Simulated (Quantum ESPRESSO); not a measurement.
Quantum ESPRESSO 7.5, DFT, PBE, plane waves, PseudoDojo 0.5 standard norm-conserving PBE (local tails restored to the Coulomb form): graphene sheet, 1x1, atoms displaced, 2 atoms. Basis and mesh were picked for this test and aren't claimed converged.

* **cell**: 2.46, 2.46, 10.00 Å; 90, 90, 120°
* **distance to the nearest atom**: 1.38 to 1.38 Å
* **task**: scf
* **k mesh**: 16×16×1
* **ecutwfc**: 82 Ry
* **ecutrho**: 328 Ry
* **occupations**: smearing
* **smearing**: mv
* **degauss**: 0.02 Ry
* **conv_thr**: 2e-09 Ry
* **tprnfor**: true
* **tstress**: false
* **k-point pools (-nk)**: 8
* **diagonalization**: david (default)
* **k-points computed**: 130
* **bands**: 8
* **electrons**: 8
* **G-vectors of the density**: 35599
* **FFT grid**: 27×27×120

Settings of this run: mixing_mode = TF, mixing_beta = 0.1, mixing_ndim = 8; 8 ranks.

```tsv
SCF iteration	band solver's avg # of iterations (first pass)	estimated scf accuracy (Ry)
1	6.4	0.20242349
2	1.1	0.17591560
3	3.4	0.01560149
4	3.9	0.01176719
5	4.2	0.00878732
6	1.8	0.00489864
7	5.0	0.00284271
8	1.1	0.00245624
9	2.5	0.00161788
10	1.3	0.00132497
11	4.8	0.00045174
12	1.5	0.00042171
13	4.5	0.00007372
14	2.2	0.00010462
15	3.7	0.00004983
16	5.3	0.00000534
17	1.1	0.00000311
18	5.5	0.00000446
19	4.9	0.00000012
20	1.8	0.00000005
21	1.0	0.00000003
22	4.6	0.00000001
23	1.6	3.8E-09
24	2.0	2.7E-09
25	2.0	8.9E-10
```

It converged after 25 SCF iterations.

Problem. Which change of one setting makes this cycle converge in far fewer steps?

Solution. One answer among several that fit: mixing_beta = 1 (11 SCF iterations) or mixing_beta = 0.7 (13 SCF iterations), all else kept. The other changes of this size gave: mixing_mode = plain (15); mixing_beta = 0.4 (16); mixing_mode = local-TF (16); mixing_beta = 0.2 (20). With more settings changed, the fewest of all runs of this system: mixing_mode = plain (default), mixing_beta = 0.7 (default) (7). The first change moves the result by: energy equal as printed, forces (largest component) 0.047 meV/Å. Counts are of single runs.
